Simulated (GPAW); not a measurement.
GPAW run on Y₂C (P1, 3 atoms in the cell): self-consistent single point

Method of the run: PBEsol, GPAW PAW datasets PBEsol (made by gpaw-setup) (plane waves; GPAW).

Input as run:

```python
from ase import Atoms
from ase.units import GPa
from gpaw import GPAW, PW

atoms = Atoms(['Y', 'Y', 'C'],
              cell=[[1.810135, 1.045082, 6.116923],
                    [-1.810135, 1.045082, 6.116923],
                    [0.000000, -2.090164, 6.116923]],
              scaled_positions=[[0.771238, 0.738496, 0.714143],
                                [0.279709, 0.255036, 0.245016],
                                [-0.050947, 0.006468, 0.040840]],
              pbc=True)

calc = GPAW(mode=PW(900),
            xc='PBEsol',
            kpts={'size': (6, 6, 6), 'gamma': True},
            occupations={'name': 'methfessel-paxton', 'width': 0.272, 'order': 0},
            nbands=-9,
            convergence={'density': 1e-05, 'energy': 1e-05},
            symmetry={'symmorphic': False, 'tolerance': 0.0005},
            maxiter=150)

atoms.calc = calc

energy = atoms.get_potential_energy()
print('Energy (eV):', round(energy, 6))
forces = atoms.get_forces()
print('Forces (eV/Ang):')
print(forces.round(5))
stress = atoms.get_stress()
print('Stress (GPa, Voigt):', (stress / GPa).round(4))
```

Output (repeated stretches shortened):

```
Input parameters:
  convergence: {density: 1e-05,
                energy: 1e-05}
  kpts: {gamma: True,
         size: (6, 6, 6)}
  maxiter: 150
  mode: {ecut: 900.0000000000001,
         name: pw}
  nbands: -9
  occupations: {name: methfessel-paxton,
                order: 0,
                width: 0.272}
  symmetry: {symmorphic: False,
             tolerance: 0.0005}
  xc: PBEsol

species:
  Y:
    name: Yttrium
    Z: 39.0
    valence: 11
    core: 28
    charge: 0.0
    file: Y.PBEsol.gz

    # Using partial waves for Y as LCAO basis

  C:
    name: Carbon
    Z: 6.0
    valence: 4
    core: 2
    charge: 0.0
    file: C.PBEsol.gz

    # Using partial waves for C as LCAO basis

Reference energy: -185097.839410  # eV

Spin-paired calculation

Convergence criteria:
 Maximum [total energy] change in last 3 cyles: 1e-05 eV / valence electron
 Maximum integral of absolute [dens]ity change: 1e-05 electrons / valence electron
 Maximum integral of absolute [eigenst]ate change: 4e-08 eV^2 / valence electron
 Maximum number of scf [iter]ations: 150

Symmetries present (total): 1
Symmetries with fractional translations: 0
216 k-points: 6 x 6 x 6 Monkhorst-Pack grid + [1/12,1/12,1/12]
112 k-points in the irreducible part of the Brillouin zone
       k-points in crystal coordinates                weights
   0:     0.00000000    0.00000000    0.00000000          1/216
   1:     0.00000000    0.00000000    0.16666667          2/216
   2:     0.00000000    0.00000000    0.33333333          2/216
   [... 7 lines left out ...]
          ...
 111:     0.50000000    0.50000000    0.50000000          1/216

Wave functions: Plane wave expansion
  Cutoff energy: 900.000 eV
  Number of coefficients (min, max): 4229, 4284
  Pulay-stress correction: 0.000000 eV/Ang^3 (de/decut=0.000000)

Occupation numbers: Methfessel-Paxton:
  width: 0.2720  # eV
  order: 0

Eigensolver

Densities:
  Coarse grid: 45*45*45 grid
  Fine grid: 90*90*90 grid
  Total Charge: 0.000000

Density mixing:
  Method: separate
  Backend: pulay
  Linear mixing parameter: 0.05
  old densities: 5
  Damping of long wavelength oscillations: 50

Hamiltonian:
  XC and Coulomb potentials evaluated on a 90*90*90 grid
  External potential:
    NoExternalPotential

XC parameters: PBEsol with 2 nearest neighbor stencil

Number of atoms: 3
Number of atomic orbitals: 30
Number of bands in calculation: 22
Number of valence electrons: 26
Bands to converge: occupied

Density initialized from atomic densities
  22 bands from LCAO basis set

Atomic positions and initial magnetic moments

Positions:
   0 Y      0.059267    0.085120   13.603284    ( 0.0000,  0.0000,  0.0000)
   1 Y      0.044661    0.046729    4.769738    ( 0.0000,  0.0000,  0.0000)
   2 C     -0.103929   -0.131847   -0.022259    ( 0.0000,  0.0000,  0.0000)

Unit cell:
           periodic     x           y           z      points  spacing
  1. axis:    yes    1.810135    1.045082    6.116923    45     0.0687
  2. axis:    yes   -1.810135    1.045082    6.116923    45     0.0687
  3. axis:    yes    0.000000   -2.090164    6.116923    45     0.0687

  Lengths:   6.464173   6.464173   6.464173
  Angles:   32.523487  32.523487  32.523485

Effective grid spacing dv^(1/3) = 0.0913

     iter     time        total  log10-change:
                         energy   eigst   dens
iter:   1 --:--:--   -24.176557
iter:   2 --:--:--   -22.829710   -1.15  -0.91
iter:   3 --:--:--   -20.729631   -0.32  -0.99
iter:   4 --:--:--   -20.787066   -2.14  -1.36
iter:   5 --:--:--   -20.754111   -2.05  -1.38
iter:   6 --:--:--   -20.664298   -1.38  -1.54
   [... 2 lines left out ...]
iter:   9 --:--:--   -20.657490   -3.97  -2.35
iter:  10 --:--:--   -20.656641   -3.59  -2.58
iter:  11 --:--:--   -20.657188   -4.51  -2.88
iter:  12 --:--:--   -20.656749   -4.04  -2.89
iter:  13 --:--:--   -20.656747   -4.61  -3.32
iter:  14 --:--:--   -20.656799c  -5.98  -3.50
iter:  15 --:--:--   -20.656788c  -5.26  -3.58
iter:  16 --:--:--   -20.656764c  -6.45  -3.75
iter:  17 --:--:--   -20.656759c  -6.08  -3.91
iter:  18 --:--:--   -20.656771c  -6.22  -3.94
iter:  19 --:--:--   -20.656770c  -6.57  -4.12
iter:  20 --:--:--   -20.656767c  -6.82  -4.35
iter:  21 --:--:--   -20.656755c  -7.33  -4.47
iter:  22 --:--:--   -20.656753c  -7.66c -4.71
iter:  23 --:--:--   -20.656751c  -8.17c -4.96
iter:  24 --:--:--   -20.656752c  -8.10c -5.01c

Converged after 24 iterations.

Dipole moment: (2.622332, 3.349617, -0.063900) |e|*Ang

Energy contributions relative to reference atoms: (reference = -185097.839410)

Kinetic:         +9.944972
Potential:       -9.222474
External:        +0.000000
XC:             -20.889715
Entropy (-ST):   -0.081118
Local:           -0.448975
SIC:             +0.000000
--------------------------
Free energy:    -20.697311
Extrapolated:   -20.656752

Showing only first 2 kpts
 Kpt  Band  Eigenvalues  Occupancy
  0    11      5.18690    2.00000
  0    12      5.28029    2.00000
  0    13      8.52054    0.00000
  0    14      8.61330    0.00000

  1    11      5.28755    2.00000
  1    12      5.69923    1.99999
  1    13      7.77697    0.00000
  1    14      8.68402    0.00000

Fermi level: 6.57558

No gap
No difference between direct/indirect transitions
Energy (eV): -20.656752

Forces in eV/Ang:
  0 Y    -0.07939   -0.51497   -0.23822
  1 Y    -0.56737   -0.34025    0.03797
  2 C     0.64643    0.85478    0.20025

Stress tensor:
     0.014465    -0.001285    -0.008922
    -0.001285     0.017952     0.002991
    -0.008922     0.002991     0.012441
Stress (GPa, Voigt): [ 2.3175  2.8762  1.9932  0.4791 -1.4295 -0.2059]
```

The run converged in 24 iterations. GPAW prints stress with tension positive.

The starting cell comes from a database of computed structures (which also holds hypothetical and non-ambient phases and stackings), without a prior relaxation at this level. Its atoms were displaced at random from the sites of space group no. 166. Forces in this geometry exceed 1 eV/Å.

Cost on one core of a shared machine: roughly 10 min.
